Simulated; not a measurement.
Consider SiSe₂ (space group Ibam, No. 72; made of chains).

```xyz
6
Lattice="-3.3074 5.6346 2.9663 3.3074 -5.6346 2.9663 3.3074 5.6346 -2.9663" Properties=species:S:1:pos:R:3 pbc="T T T"
Se     2.0562     4.3967     0.0000
Se    -2.0562     4.3967     2.9663
Se     5.3636     1.2379     0.0000
Se     1.2513     1.2379     2.9663
Si     0.0000     0.0000     1.4831
Si     0.0000     0.0000     4.4494
```

Method: PBE, PAW, cutoff 420 eV, no spin-orbit coupling.

Base values:

| Property | Result |
|---|---|
| Gap character | indirect, Σ₀–Γ (12 % along) → k = (3/8, 3/8, -3/8) in the run's primitive reciprocal basis |
| Smallest direct gap | 2.37 eV |
| Band gap | 2.21 eV |
| Volume per atom | 36.85 Å³ |

It is then changed as follows: every Si is replaced by Sn, then cell and atoms are relaxed.

Tabulated Pauling electronegativity and covalent radius: Si 1.90, 1.11 Å; Sn 1.96, 1.39 Å.

What happens to the gap character, smallest direct gap, band gap and volume per atom?

The gap character changes from indirect, Σ₀–Γ (12 % along) → k = (3/8, 3/8, -3/8) in the run's primitive reciprocal basis to indirect, Σ₀–Γ (12 % along) → X; the smallest direct gap drops by 0.63 eV, from 2.37 eV to 1.74 eV; the band gap shrinks by 0.56 eV, from 2.21 eV to 1.65 eV; the volume per atom increases by 4.48 Å³ (36.85 Å³ → 41.33 Å³).

Stability against distortions was not tested. As relaxed here, SnSe2 is a hypothetical phase, not in the database extracts checked. No dispersion term is included, though the crystal is made of layers, chains or molecules, so its spacings can come out too wide.
